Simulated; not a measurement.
**InP: tensor shear ε_xy = +1.14 %**

Consider InP in the zinc blende structure (space group F-43m, No. 216; a = 5.8784 Å). Axes: x, y, z lie along the cube axes.

The change: tensor shear ε_xy = +1.14 % (engineering shear γ = 0.0228); the atoms relax in the strained cell.

Level of theory: PBEsol (PAW; 420 eV plane waves; no spin-orbit coupling). Γ-centred 10×10×10 mesh, Fermi–Dirac width 0.05 eV.

* **Volume per atom**: 25.39 Å³ (base 25.39 Å³)
* **Space group**: Imm2 (No. 44) (base F-43m (No. 216))
* **Shortest interatomic distance**: 254.0 pm (base 254.5 pm)
* **Energy relative to the base (free energy F)**: +1.8 meV/atom
* **Band gap**: 0.48 eV (base 0.57 eV)
* **Gap character**: direct at Γ (base direct at Γ)
* **Valence-band top at Γ (three highest levels, from the VBM)**: 0.00, -0.08, -0.15 eV (base 0.00, 0.00, 0.00 eV)
* **Valley order (the lowest conduction-band minima on the path, energy above the VBM, named in the base's zone)**: Γ 0.48 eV; L along [1-1-1] 1.21 eV; L along [111] 1.40 eV; X along [001] 1.52 eV (base Γ 0.57 eV; L along ⟨111⟩ 1.38 eV; X along ⟨100⟩ 1.65 eV)
* **Largest internal atomic displacement**: 0.012 Å
* **Stress (xx, yy, zz, yz, xz, xy; compression positive)**: (0.01, 0.01, -0.01, 0.00, 0.00, -0.97) GPa

Final structure:

```
CELL_PARAMETERS angstrom
      0.03351     2.93922     2.93922
      2.93922     0.03351     2.93922
      2.97272     2.97272     0.00000
ATOMIC_POSITIONS crystal
  In 0.00200 0.00200 0.99800
  P  0.24800 0.24800 0.25200
```

No phonon test of stability was made. Labels are those of the standard path for the cell's own space group.
